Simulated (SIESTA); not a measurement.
Worked example: self-consistent single point of bcc Na with every second atom taken out (1 atom left in the cell) in SIESTA.

Method: GGA PBE, numerical atomic orbitals DZP, PseudoDojo PBE standard norm-conserving potentials (rewritten from UPF to PSML) in SIESTA.

The change in words: 2 x 1 x 1 supercell, one Na atom taken out, nothing relaxed; kgrid.MonkhorstPack: 11 11 11 → 6 11 11. Reference geometry:
```xyz
1
Lattice="-2.1406 2.1406 2.1406 2.1406 -2.1406 2.1406 2.1406 2.1406 -2.1406" Properties=species:S:1:pos:R:3 pbc="T T T"
Na     0.0000     0.0000     0.0000
```

Reference input (self-consistent single point, DFT, GGA PBE, numerical atomic orbitals DZP, PseudoDojo PBE standard norm-conserving potentials (rewritten from UPF to PSML)): XC.functional = GGA; XC.authors = PBE; potentials = PseudoDojo PBE standard; PAO.BasisSize = DZP; PAO.EnergyShift = 0.01 Ry; MeshCutoff = 400 Ry; kgrid.MonkhorstPack = 11 11 11; OccupationFunction = FD; ElectronicTemperature = 1160.45 K; MaxSCFIterations = 150; SCF.Mixer.Method = Pulay; SCF.Mixer.Weight = 0.2. This run's input differs from it in these lines:

```diff
@@ -11,3 +11,3 @@
 %block LatticeVectors
-    -4.045242229    4.045242229    4.045242229
+    -8.090484457    8.090484457    8.090484457
      4.045242229   -4.045242229    4.045242229
@@ -17,3 +17,3 @@
 %block AtomicCoordinatesAndAtomicSpecies
-     0.000000000    0.000000000    0.000000000  1
+    -4.045242229    4.045242229    4.045242229  1
 %endblock AtomicCoordinatesAndAtomicSpecies
@@ -26,3 +26,3 @@
 %block kgrid.MonkhorstPack
-   11   0   0  0.0
+    6   0   0  0.0
     0  11   0  0.0
```

Output, abridged:

```
        iscf     Eharris(eV)        E_KS(eV)     FreeEng(eV)     dDmax    Ef(eV) dHmax(eV)
   scf:    1    -1243.641419    -1242.845338    -1242.862473  0.497150 -2.719367  1.984818
   scf:    2    -1242.855095    -1242.850260    -1242.867337  0.009111 -2.747687  1.523261
   scf:    3    -1242.863180    -1242.857137    -1242.874050  0.028714 -2.839361  0.014837
   scf:    4    -1242.857132    -1242.857135    -1242.874053  0.000947 -2.838861  0.038313
   scf:    5    -1242.857133    -1242.857134    -1242.874057  0.000619 -2.836445  0.007006
   scf:    6    -1242.857131    -1242.857133    -1242.874057  0.000148 -2.836101  0.000192
mix: Pulay -- inversion failed, > SVD [rank/size] 3 / 5
   scf:    7    -1242.857133    -1242.857133    -1242.874057  0.000004 -2.836113  0.000002
SCF Convergence by DM+H criterion
max |DM_out - DM_in|         :     0.0000038829
max |H_out - H_in|      (eV) :     0.0000019467
SCF cycle converged after 7 iterations

Using DM_out to compute the final energy and forces

siesta: E_KS(eV) =            -1242.8571

siesta: E_KS - E_eggbox =     -1242.8571

siesta: Atomic forces (eV/Ang):
     1    0.000000   -0.000000   -0.000000
   Tot    0.000000   -0.000000   -0.000000
   Max    0.000000
   Res    0.000000    sqrt( Sum f_i^2 / 3N )
   Max    0.000000    constrained

Stress tensor Voigt[x,y,z,yz,xz,xy] (kbar):        9.44        4.54        4.54        1.86        0.04        0.04
(Free)E + p*V (eV/cell)    -1243.1765
Target enthalpy (eV/cell)    -1242.8741

siesta: Program's energy decomposition (eV):
siesta: FreeEng =     -1242.874057

siesta: Stress tensor (static) (eV/Ang**3):
siesta:     0.005891    0.000023    0.000023
siesta:     0.000023    0.002835    0.001159
siesta:     0.000023    0.001159    0.002835

siesta: Cell volume =         78.474215 Ang**3

siesta: Pressure (static):
siesta:                Solid            Molecule  Units
siesta:          -0.00004197         -0.00004197  Ry/Bohr**3
siesta:          -0.00385347         -0.00385347  eV/Ang**3
siesta:          -6.17394714         -6.17394714  kBar
```

The run converged in 7 iterations. Against the reference run the free energy rises by 388 meV/atom. With half of all lattice sites empty, this is the energy of a strongly thinned-out crystal, not the formation energy of an isolated vacancy, which needs a much larger supercell.

The starting cell has typed, rounded lattice constants, without a prior relaxation at this level. Its lattice was rescaled by up to half a per cent. Values carry the incompleteness of an atom-centred basis.
